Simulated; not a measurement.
**Pressure series in Cs2AgBiBr6**

Take Cs2AgBiBr6 (space group Fm-3m, No. 225) as the base.

```cif
data_AgBiBr6Cs2
_chemical_formula_sum 'Cs2 Ag1 Bi1 Br6'
_space_group_name_H-M_alt 'P 1'
_space_group_IT_number 1
_cell_length_a 8.11544
_cell_length_b 8.11544
_cell_length_c 8.11544
_cell_angle_alpha 60.000
_cell_angle_beta 60.000
_cell_angle_gamma 60.000
loop_
_space_group_symop_operation_xyz
  'x, y, z'
loop_
_atom_site_label
_atom_site_type_symbol
_atom_site_fract_x
_atom_site_fract_y
_atom_site_fract_z
_atom_site_occupancy
Cs1 Cs 0.25000 0.25000 0.25000 1
Cs2 Cs 0.75000 0.75000 0.75000 1
Ag1 Ag 0.50000 0.50000 0.50000 1
Bi1 Bi 0.00000 0.00000 0.00000 1
Br1 Br 0.74863 0.25137 0.25137 1
Br2 Br 0.25137 0.74863 0.74863 1
Br3 Br 0.25137 0.74863 0.25137 1
Br4 Br 0.74863 0.25137 0.74863 1
Br5 Br 0.25137 0.25137 0.74863 1
Br6 Br 0.74863 0.74863 0.25137 1
```

Cell and atoms are relaxed at each pressure.

Levels (PAW): PBE (420 eV, without spin-orbit coupling); r2SCAN (500 eV, no spin-orbit coupling).

The base cell above is that of PBE; each level relaxes its own structures.

| case | band gap, PBE | band gap, r2SCAN |
|---|---|---|
| pressure −2 GPa | 1.58 eV | 1.88 eV |
| pressure −1 GPa | 1.42 eV | 1.76 eV |
| pressure 1.8 GPa | 1.20 eV | 1.56 eV |
| pressure 4.2 GPa | 1.09 eV | 1.43 eV |
| pressure 9 GPa | 0.91 eV | 1.24 eV |
| pressure 18 GPa | 0.64 eV | 0.95 eV |
| pressure 30 GPa | 0.33 eV | 0.62 eV |
| pressure 45 GPa | zero | 0.25 eV |
| pressure 60 GPa | zero | zero |

The two levels differ by at most about 0.35 eV. Near ties aside, they put the cases in the same order.

A case with no gap was solved on a k-mesh chosen for an insulator, which is coarse for it. Spin-orbit coupling, missing from the scalar runs, can matter with Bi. Load acts through the strain it causes; cell and atoms are relaxed under it. No phonon test of stability was made. The structure stays cubic (Fm-3m) at every pressure, and no other phases were tried. The final runs are not spin-polarised. The zero or small gap of Cs2AgBiBr6 under pressure 45 GPa and Cs2AgBiBr6 under pressure 60 GPa can change with the level of theory.
